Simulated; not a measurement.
**A computed series for GaN: carrier doping**

The parent structure is GaN (space group Pnma, No. 62; a = 6.065 Å, b = 3.295 Å, c = 5.409 Å).

Carriers are added at fixed cell with a uniform background; the Fermi–Dirac width is that of 300 K. All runs are without spin polarisation, so a magnetic state, which heavy hole doping may favour, was not tried.

Computed with Kohn–Sham DFT with the PBE functional, run with PAW and 420 eV plane waves, spin-orbit coupling left out.

Notes on the quantities. Fermi level from band edge: Fermi level relative to the doped band's edge (positive inside the band; to 0.05 eV).

```tsv
case	gap between the host's bands	largest internal atomic displacement	Fermi level from band edge
undoped	1.61 eV	–	–
electrons 2.0×10^21 cm⁻³	1.54 eV	0.003 Å	+1.60 eV
electrons 5.0×10^21 cm⁻³	1.44 eV	0.013 Å	+2.15 eV
electrons 7.0×10^21 cm⁻³	1.37 eV	0.043 Å	+2.35 eV
electrons 2.0×10^22 cm⁻³	0.87 eV	0.276 Å	+2.70 eV
holes 2.0×10^21 cm⁻³	1.67 eV	0.004 Å	+0.25 eV
holes 5.0×10^21 cm⁻³	[?]	[?]	[?]
holes 7.0×10^21 cm⁻³	1.86 eV	0.022 Å	+0.40 eV
holes 2.0×10^22 cm⁻³	2.32 eV	0.084 Å	+0.50 eV
```

Problem. Some entries are withheld; estimate them.

Solution. 
- holes 5.0×10^21 cm⁻³, gap between the host's bands: 1.78 eV
- holes 5.0×10^21 cm⁻³, largest internal atomic displacement: 0.014 Å
- holes 5.0×10^21 cm⁻³, Fermi level from band edge: +0.35 eV

Charged cell with a jellium background: band edges are those of the host's band count, and energies are not comparable with the neutral cell. Relaxations keep the symmetry of their start, so a distortion to a lower symmetry or another phase is not found. This is a hypothetical structure of GaN, relaxed at zero pressure before doping; real GaN is wurtzite at ambient pressure.
